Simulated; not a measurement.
**Response to strain in Sr**

The reference is Sr in the hcp (Mg type) structure (space group P6_3/mmc, No. 194; a = 4.1951 Å, c = 6.8766 Å; relaxed with 0.1 eV smearing). Axes: x lies along a and z along c of the hexagonal cell.

Strains are applied to the cell and any free atomic positions relax; under biaxial strain the out-of-plane vector relaxes too.

Calculations: unnamed code, PBEsol, PAW, cutoff 420 eV, no SOC.

Notes on the quantities. pressure: mean of the normal stresses, compression positive.

| variant | pressure | volume per atom | space group |
|---|---|---|---|
| base | 0.0 GPa | 52.40 Å³ | P6_3/mmc (No. 194) |
| biaxial strain +0.95 %, plane normal [001], relaxed out of plane | -0.2 GPa | 53.24 Å³ | P6_3/mmc (No. 194) |
| biaxial strain +1.20 %, plane normal [001], relaxed out of plane | -0.2 GPa | 53.46 Å³ | P6_3/mmc (No. 194) |
| isotropic strain −4.35 % | ? | 45.86 Å³ | P6_3/mmc (No. 194) |
| isotropic strain −1.00 % | 0.4 GPa | 50.85 Å³ | P6_3/mmc (No. 194) |
| isotropic strain +1.72 % | -0.6 GPa | 55.15 Å³ | P6_3/mmc (No. 194) |
| tensor shear ε_xy = −0.14 % | 0.0 GPa | 52.40 Å³ | P2_1/m (No. 11) |

Task: What belongs in the blanks?

Result: 
- isotropic strain −4.35 %, pressure: 2.0 GPa

Whether these cells are dynamically stable was not tested. This is not the structure that Sr has at room temperature and ambient pressure.
